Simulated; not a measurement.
Base system: BeTe in the zinc blende structure (space group F-43m, No. 216; a = 5.664 Å). Axes: x, y, z lie along the cube axes.

Calculations: PBE, PAW, 420 eV (no SOC).

Strains are applied to the cell and any free atomic positions relax.

One change was made to it. Results:

The band gap shrinks by 0.314 eV, from 2.03 eV to 1.71 eV; the electron mass changes from 1.9 mₑ along k, 0.26 mₑ across (at X) to 2.0 mₑ along k, 0.27 mₑ across (at X); the energy rises by 6.3 meV/atom; the shortest interatomic distance shrinks by 0.024 Å (2.452 Å → 2.428 Å).

Question: Which of these changes matches the shifts?
(A) uniaxial strain ε_zz = −2.00 %
(B) uniaxial strain ε_zz = −3.00 %
(C) uniaxial strain ε_zz = +1.00 %
(D) uniaxial strain ε_zz = −2.50 %

Answer: B, uniaxial strain ε_zz = −3.00 %. For comparison, the band gap in the other runs: uniaxial strain ε_zz = +1.00 % gives 2.01 eV; uniaxial strain ε_zz = −2.50 % gives 1.77 eV; uniaxial strain ε_zz = −2.00 % gives 1.82 eV.

With Te present, leaving out spin-orbit coupling can change the band edges. Effective masses come from finite differences of ±0.01 Å⁻¹. Along k means along the line from Γ to the band edge. Whether these cells are dynamically stable was not tested.
